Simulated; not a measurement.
Start of a relaxation of (BAs)15/(GaN)3 zinc blende (110) superlattice on GaN (GaN held in this type, which need not be the stable form):

```
CELL_PARAMETERS angstrom
      3.21633     0.00000     0.00000
      0.00000     4.54853     0.00000
      0.00000     0.00000    31.29032
ATOMIC_POSITIONS crystal
  B  0.00000 0.00000 0.00000
  As 0.50000 0.25000 0.00000
  B  0.50000 0.50000 0.05639
  As 0.00000 0.75000 0.05639
  B  0.00000 0.00000 0.11278
  As 0.50000 0.25000 0.11278
  B  0.50000 0.50000 0.16916
  As 0.00000 0.75000 0.16916
  B  0.00000 0.00000 0.22555
  As 0.50000 0.25000 0.22555
  B  0.50000 0.50000 0.28194
  As 0.00000 0.75000 0.28194
  B  0.00000 0.00000 0.33833
  As 0.50000 0.25000 0.33833
  B  0.50000 0.50000 0.39471
  As 0.00000 0.75000 0.39471
  B  0.00000 0.00000 0.45110
  As 0.50000 0.25000 0.45110
  B  0.50000 0.50000 0.50749
  As 0.00000 0.75000 0.50749
  B  0.00000 0.00000 0.56388
  As 0.50000 0.25000 0.56388
  B  0.50000 0.50000 0.62026
  As 0.00000 0.75000 0.62026
  B  0.00000 0.00000 0.67665
  As 0.50000 0.25000 0.67665
  B  0.50000 0.50000 0.73304
  As 0.00000 0.75000 0.73304
  B  0.00000 0.00000 0.78943
  As 0.50000 0.25000 0.78943
  Ga 0.50000 0.50000 0.84332
  N  0.00000 0.75000 0.84332
  Ga 0.00000 0.00000 0.89471
  N  0.50000 0.25000 0.89471
  Ga 0.50000 0.50000 0.94611
  N  0.00000 0.75000 0.94611
```

Level of theory: PBE (plane waves to 420 eV, PAW). No spin–orbit coupling. Its k-point mesh 7×5×1, Fermi–Dirac width 0.01 eV.

Held fixed: cell quantities a, b, angles; free forces relaxed under 0.02 eV/Å.

Q: What does it relax into, and how much energy is released?

A: The energy falls by 4.203 eV, and the end has space group Pmm2, which the start had and the run cannot lower.

```
CELL_PARAMETERS angstrom
      3.21633     0.00000     0.00000
      0.00000     4.54853     0.00000
      0.00000     0.00000    30.88306
ATOMIC_POSITIONS crystal
  B  0.00000 0.98151 0.99418
  As 0.50000 0.24118 0.00393
  B  0.50000 0.47782 0.05925
  As 0.00000 0.73898 0.05517
  B  0.00000 0.97807 0.11259
  As 0.50000 0.23736 0.11452
  B  0.50000 0.47683 0.17036
  As 0.00000 0.73646 0.16934
  B  0.00000 0.97708 0.22580
  As 0.50000 0.23653 0.22631
  B  0.50000 0.47670 0.28242
  As 0.00000 0.73625 0.28216
  B  0.00000 0.97684 0.33845
  As 0.50000 0.23629 0.33855
  B  0.50000 0.47668 0.39471
  As 0.00000 0.73621 0.39471
  B  0.00000 0.97684 0.45098
  As 0.50000 0.23629 0.45088
  B  0.50000 0.47670 0.50701
  As 0.00000 0.73625 0.50727
  B  0.00000 0.97708 0.56362
  As 0.50000 0.23653 0.56312
  B  0.50000 0.47683 0.61907
  As 0.00000 0.73646 0.62008
  B  0.00000 0.97807 0.67684
  As 0.50000 0.23736 0.67490
  B  0.50000 0.47782 0.73018
  As 0.00000 0.73898 0.73425
  B  0.00000 0.98151 0.79525
  As 0.50000 0.24118 0.78550
  Ga 0.50000 0.58581 0.84318
  N  0.00000 0.83554 0.84120
  Ga 0.00000 0.09135 0.89471
  N  0.50000 0.33730 0.89471
  Ga 0.50000 0.58581 0.94625
  N  0.00000 0.83554 0.94822
```
